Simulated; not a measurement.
The starting structures come from a database of crystals and need not be the phases stable at ambient conditions.

 Where the default PAW files enter, the runs use the earlier of the program's two default sets.

Input:

```xyz
4
Lattice="4.6112 0.0000 0.0000 -2.3056 7.6237 0.0000 2.3056 0.6973 3.9321" Properties=species:S:1:pos:R:3 pbc="T T T"
Mg     0.0000     4.1787     1.9628
Cd     2.3056     7.6125     0.0020
Te     2.3056     4.8161     0.4979
Te     4.6112     1.4174     2.4525
```

Space group of this cell: R3m. The cell is taken as given; by PBEsol its mean pressure is -0.9 GPa.

Level of theory: PBEsol (plane waves, PAW).

The current runs along the normal of the first two printed vectors; no spin-orbit coupling. Scaled by the factor s: the length along the current (ions clamped). Meshes 8×8×8 and 8×4 across the current in all rows.

```tsv
s	mean pressure (GPa)	band gap (eV)
0.97	0.3	?
1.00	-0.9	1.20
1.03	-1.8	1.07
```

Take the slope of the band gap against ln s from the two given rows, extrapolate to s = 0.97, and say what the run there gives.

Slope = (1.07 − 1.20) / ln 1.03 = -4.40 eV. The line gives 1.20 + (-4.40) × ln 0.97 = 1.33 eV. The run gives 1.24 eV, 0.09 eV under the line, 70 % of the predicted step.
